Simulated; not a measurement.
diamond-type Sn, (110) cell, strained to MgTe (held in plane at the lattice of MgTe): strain -2.23 and -2.23 % in plane, +1.67 % along the normal after relaxing.

```
CELL_PARAMETERS angstrom
      4.60327     0.00000     0.00000
      0.00000     6.51000     0.00000
      0.00000     0.00000     4.78698
ATOMIC_POSITIONS crystal
  Sn 0.00000 0.99635 0.00000
  Sn 0.50000 0.25365 0.00000
  Sn 0.50000 0.49635 0.50000
  Sn 0.00000 0.75365 0.50000
```

Methods: PBE (plane waves to 420 eV, PAW); r2SCAN (plane waves to 500 eV, PAW); PBE with spin-orbit coupling (plane waves to 420 eV, PAW); HSE06 (plane waves to 420 eV, PAW). Geometries and values that name no level are of the first. Values not marked SOC have no spin–orbit coupling. Its k-point mesh 7×5×7, Fermi–Dirac width 0.01 eV. HSE06 ran on meshes of its own (4×3×4); its edges and gaps are taken over the mesh and over extra points off it, mostly where PBE has its edges.

All levels ran on one geometry.

| level | mesh | gap (eV) | valence edge over the mean potential (eV) | conduction edge (eV) |
|---|---|---|---|---|
| PBE | 7×5×7 | closed, bands overlapping by 0.5 | – | – |
| r2SCAN | 7×5×7 | closed, bands overlapping by 0.3 | – | – |
| HSE06 | 4×3×4 | closed, bands overlapping by 0.1 | – | – |
| PBE+SOC | 7×5×7 | closed, bands overlapping by 0.6 | – | – |
